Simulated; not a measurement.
Take HfC in the rock salt structure (space group Fm-3m, No. 225; a = 4.6513 Å; relaxed with 0.1 eV smearing) as the base. Axes: x, y, z lie along the cube axes.

Calculations: plane-wave PAW DFT at the PBE level (unnamed code 420 eV), no spin-orbit coupling.

One thing is altered: compressive biaxial strain of 1.00 % in the plane normal to [001], as in epitaxy on a mismatched substrate; the out-of-plane cell vector and the atoms relax.

Estimate the effect on the energy relative to the base and ratio −ε⊥/ε∥.

The energy grows by 4.6 meV/atom; the ratio −ε⊥/ε∥ is 0.42.

Whether these cells are dynamically stable was not tested. All final runs are without spin polarisation.
